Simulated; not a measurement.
```yaml
crystal:
  lattice:
    - [2.69933, -4.67549, -0.00013]
    - [2.69932, 1.55862, 4.67273]
    - [-5.39875, -3.11691, 4.67269]
  atoms:
    - { symbol: Na, position: [0.00000, 0.47464, 0.73731] }
    - { symbol: Na, position: [0.50000, 0.97464, 0.23731] }
    - { symbol: Li, position: [0.00002, 0.42385, 0.21192] }
    - { symbol: Li, position: [0.50002, 0.92385, 0.71192] }
    - { symbol: Nb, position: [0.00001, 0.99637, 0.99819] }
    - { symbol: Nb, position: [0.50001, 0.49637, 0.49819] }
    - { symbol: Nb, position: [0.00002, 0.00364, 0.50182] }
    - { symbol: Nb, position: [0.50002, 0.50364, 0.00182] }
    - { symbol: O, position: [0.69992, 0.23429, 0.56978] }
    - { symbol: O, position: [0.19992, 0.73429, 0.06978] }
    - { symbol: O, position: [0.19739, 0.33698, 0.46713] }
    - { symbol: O, position: [0.69739, 0.83698, 0.96713] }
    - { symbol: O, position: [0.10264, 0.03690, 0.76718] }
    - { symbol: O, position: [0.60264, 0.53690, 0.26718] }
    - { symbol: O, position: [0.78173, 0.75087, 0.56160] }
    - { symbol: O, position: [0.28173, 0.25087, 0.06160] }
    - { symbol: O, position: [0.29530, 0.82790, 0.48457] }
    - { symbol: O, position: [0.79530, 0.32790, 0.98457] }
    - { symbol: O, position: [0.92297, 0.04616, 0.26630] }
    - { symbol: O, position: [0.42297, 0.54616, 0.76630] }
```

Methods: PBE (plane waves to 420 eV, PAW); HSE06 (plane waves to 420 eV, PAW). Geometries and values that name no level are of the first. Spin–orbit coupling is left out; the runs are not spin-polarised; PBE gaps are too small against experiment. Its k-point mesh 4×4×3, Fermi–Dirac width 0.01 eV. HSE06 ran on meshes of its own (3×3×2); its edges and gaps are taken over the mesh and over extra points off it, mostly where PBE has its edges.

### Question
Give the composition and order of this alloy cell, and its volume, bond lengths and gap.

### Answer
A 20-atom cell of (Li,Na)NbO3 started in the LiNbO3 type structure, site fractions Li 0.500, Na 0.500, short-range order -1.00 in the first shell of the mixed sites (0 is random, a negative value favours unlike neighbours), space group R3 at the end, an ordered arrangement that its symmetry holds.
| Item | Value |
|---|---|
| volume per atom | 11.79 Å³ |
| Nb–O bonds | 2.023 Å on average, from 1.884 to 2.163 (24) |
| Na–Nb bonds | 3.376 Å on average, from 3.278 to 3.657 (16) |
| Li–Nb bonds | 3.306 Å on average, from 2.996 to 3.539 (14) |
| Na–O bonds | 2.425 Å on average, from 2.332 to 2.519 (12) |
| PBE gap over the mesh and listed points off it | 3.27 eV |
| HSE06 gap (3×3×2 mesh) | 4.67 eV |
